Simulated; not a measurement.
ZnInGaO4: pressure series

The reference is an ordered model of ZnInGaO$_{4}$ (space group R3m, No. 160), with Ga and Zn in separate layers. In the real crystal they are mixed at random over these sites.

```xyz
7
Lattice="1.6574 0.9569 8.5837 -1.6574 0.9569 8.5837 0.0000 -1.9138 8.5837" Properties=species:S:1:pos:R:3 pbc="T T T"
In     0.0000     0.0000    25.6752
Ga     0.0000     0.0000     5.4816
Zn     0.0000     0.0000    20.1196
O      0.0000     0.0000     3.5090
O      0.0000     0.0000    22.6309
O      0.0000     0.0000     7.4358
O      0.0000     0.0000    18.1522
```

Cell and atoms are relaxed at each pressure.

All numbers come from PBEsol, PAW, 420 eV (without spin-orbit coupling).

```tsv
variant	band gap	shortest interatomic distance
base	1.17 eV	1.914 Å
pressure 0.9 GPa	1.19 eV	1.911 Å
pressure 2.1 GPa	…	…
pressure 4.5 GPa	1.27 eV	1.898 Å
pressure 9 GPa	1.35 eV	1.885 Å
pressure 15 GPa	1.46 eV	…
pressure 22.5 GPa	1.58 eV	1.850 Å
pressure 30 GPa	1.69 eV	1.835 Å
```

**Question.** What belongs in the blanks?

**Answer.** 
- pressure 2.1 GPa, band gap: 1.22 eV
- pressure 2.1 GPa, shortest interatomic distance: 1.906 Å
- pressure 15 GPa, shortest interatomic distance: 1.868 Å

Load acts through the strain it causes; cell and atoms are relaxed under it. Stability against distortions was not tested. Competing high-pressure phases were not computed.
